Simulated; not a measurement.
The structure below was relaxed with the program, PBEsol, PAW, cutoff 420 eV, no spin-orbit coupling, earlier PAW set.

Space group P6₃/mmc (No. 194); a = b = 3.847 Å, c = 4.664 Å, α = β = 90.00°, γ = 120.00°

```json
[
 {"atom": "Si", "site": "2d", "symmetry": "-6m2", "x": "0.6667", "y": "0.3333", "z": "0.2500"},
 {"atom": "Be", "site": "2c", "symmetry": "-6m2", "x": "0.3333", "y": "0.6667", "z": "0.2500"}
]
```

Task: Write out a cell with all atoms.

Result: 
```
BeSi
1.0
    3.84669     0.00000     0.00000
   -1.92335     3.33133     0.00000
    0.00000     0.00000     4.66411
Si Be
2 2
Direct
  0.66667   0.33333   0.25000
  0.33333   0.66667   0.75000
  0.66667   0.33333   0.75000
  0.33333   0.66667   0.25000
```
This is the conventional cell.

No phonon test of stability was made. All final runs are without spin polarisation. The cell was made from SiC by this change: C → Be; the result is a hypothetical phase, not in the database extracts checked. BeSi (to P6_3/mmc) changed shape or symmetry markedly on relaxing and may have left the parent's structure type.
